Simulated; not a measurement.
Step 1 of the relaxation of Al on the Ru site in RuAl (Pm-3m), charge 0: positions (Å) and forces (eV/Å). All values below come from PBE, PAW (plane waves to 420 eV). 4×4×4 shifted k-points, no spin polarisation. The relaxation began from host sites. No random moves were made, so the site's symmetry is held.

```
54
Lattice="9.0118 0.0000 0.0000 0.0000 9.0118 0.0000 0.0000 0.0000 9.0118" Properties=species:S:1:pos:R:3:forces:R:3 pbc="T T T"
Al     0.0000     0.0000     0.0000   -0.5339   -0.5339   -0.5339
Al     1.5020     1.5020     1.5020    0.0000    0.0000    0.0000
Al     0.0000     0.0000     3.0039   -0.5339   -0.5339    0.5339
Ru     1.5020     1.5020     4.5059    0.0000    0.0000   -0.7260
Al     0.0000     0.0000     6.0079   -0.0681   -0.0681    0.0000
Ru     1.5020     1.5020     7.5099    0.0000    0.0000    0.7260
Al     0.0000     3.0039     0.0000   -0.5339    0.5339   -0.5339
Ru     1.5020     4.5059     1.5020    0.0000   -0.7260    0.0000
Al     0.0000     3.0039     3.0039   -0.5339    0.5339    0.5339
Ru     1.5020     4.5059     4.5059    0.0000   -0.1505   -0.1505
Al     0.0000     3.0039     6.0079   -0.0681    0.0681    0.0000
Ru     1.5020     4.5059     7.5099    0.0000   -0.1505    0.1505
Al     0.0000     6.0079     0.0000   -0.0681    0.0000   -0.0681
Ru     1.5020     7.5099     1.5020    0.0000    0.7260    0.0000
Al     0.0000     6.0079     3.0039   -0.0681    0.0000    0.0681
Ru     1.5020     7.5099     4.5059    0.0000    0.1505   -0.1505
Al     0.0000     6.0079     6.0079    0.0512    0.0000    0.0000
Ru     1.5020     7.5099     7.5099    0.0000    0.1505    0.1505
Al     3.0039     0.0000     0.0000    0.5339   -0.5339   -0.5339
Ru     4.5059     1.5020     1.5020   -0.7260    0.0000    0.0000
Al     3.0039     0.0000     3.0039    0.5339   -0.5339    0.5339
Ru     4.5059     1.5020     4.5059   -0.1505    0.0000   -0.1505
Al     3.0039     0.0000     6.0079    0.0681   -0.0681    0.0000
Ru     4.5059     1.5020     7.5099   -0.1505    0.0000    0.1505
Al     3.0039     3.0039     0.0000    0.5339    0.5339   -0.5339
Ru     4.5059     4.5059     1.5020   -0.1505   -0.1505    0.0000
Al     3.0039     3.0039     3.0039    0.5339    0.5339    0.5339
Ru     4.5059     4.5059     4.5059    0.0239    0.0239    0.0239
Al     3.0039     3.0039     6.0079    0.0681    0.0681    0.0000
Ru     4.5059     4.5059     7.5099    0.0239    0.0239   -0.0239
Al     3.0039     6.0079     0.0000    0.0681    0.0000   -0.0681
Ru     4.5059     7.5099     1.5020   -0.1505    0.1505    0.0000
Al     3.0039     6.0079     3.0039    0.0681    0.0000    0.0681
Ru     4.5059     7.5099     4.5059    0.0239   -0.0239    0.0239
Al     3.0039     6.0079     6.0079   -0.0512    0.0000    0.0000
Ru     4.5059     7.5099     7.5099    0.0239   -0.0239   -0.0239
Al     6.0079     0.0000     0.0000    0.0000   -0.0681   -0.0681
Ru     7.5099     1.5020     1.5020    0.7260    0.0000    0.0000
Al     6.0079     0.0000     3.0039    0.0000   -0.0681    0.0681
Ru     7.5099     1.5020     4.5059    0.1505    0.0000   -0.1505
Al     6.0079     0.0000     6.0079    0.0000    0.0512    0.0000
Ru     7.5099     1.5020     7.5099    0.1505    0.0000    0.1505
Al     6.0079     3.0039     0.0000    0.0000    0.0681   -0.0681
Ru     7.5099     4.5059     1.5020    0.1505   -0.1505    0.0000
Al     6.0079     3.0039     3.0039    0.0000    0.0681    0.0681
Ru     7.5099     4.5059     4.5059   -0.0239    0.0239    0.0239
Al     6.0079     3.0039     6.0079    0.0000   -0.0512    0.0000
Ru     7.5099     4.5059     7.5099   -0.0239    0.0239   -0.0239
Al     6.0079     6.0079     0.0000    0.0000    0.0000    0.0512
Ru     7.5099     7.5099     1.5020    0.1505    0.1505    0.0000
Al     6.0079     6.0079     3.0039    0.0000    0.0000   -0.0512
Ru     7.5099     7.5099     4.5059   -0.0239   -0.0239    0.0239
Al     6.0079     6.0079     6.0079    0.0000    0.0000    0.0000
Ru     7.5099     7.5099     7.5099   -0.0239   -0.0239   -0.0239
```

The cell's energy here lies 0.64 eV above the relaxed end, reached after 4 steps.
